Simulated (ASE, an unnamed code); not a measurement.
MgH2 (rutile type), cell Mg24H48, started from the crystal [in the CHGNet run: it stayed crystalline; mean temperature 292 K (target 300 K); density 1.40 g/cm³], 300 K. 6 frames were taken from MD with the machine-learned potential CHGNet 0.3.0 (ASE) and computed both with PBE (unnamed code) and with the machine-learned potential CHGNet 0.3.0.

- plane-wave cutoff = 420 eV
- k-points = Γ only
- Fermi-Dirac width = 0.026 eV
- spin = not polarised; no spin-orbit coupling

The cell was prepared with CHGNet: settle: 800 steps of 0.5 fs, 300 K, Langevin with a Berendsen-type barostat every 10 steps; hold: 300 steps, 300 K, NVT (Langevin) at the mean cell. A crystal that survives so short a run in a small periodic cell needn't be the stable phase at this temperature. Nuclei are classical, so zero-point motion is missing. On the run's last frame a denser k-mesh moved the forces by 0.016 eV/Å rms, the static pressure by -0.35 GPa and the free energy by -17 meV/atom, which is about how far such values are converged.

Is the potential accurate for this state? Give its errors.


```
Quantity                                                Result
--------------------------------------  ----------------------
rms force component in DFT                           0.41 eV/Å
rms force difference, CHGNet less DFT               0.182 eV/Å
relative force difference                                 44 %
slope of CHGNet against DFT forces                        0.61
rms difference of relative energies               3.3 meV/atom
spread of DFT energies over the frames            5.0 meV/atom
static pressure, CHGNet less DFT                     -0.02 GPa
force difference by element             H 0.148, Mg 0.234 eV/Å
```
Forces are off by 44 % of their rms size. The potential was trained on another code's PBE and PBE+U relaxation paths of database crystals (MPtrj), so part of the difference is that of settings: a denser k-mesh moves the DFT forces of one frame by 0.016 eV/Å rms and its pressure by -0.35 GPa. The close match in pressure is therefore not resolved at Γ only.
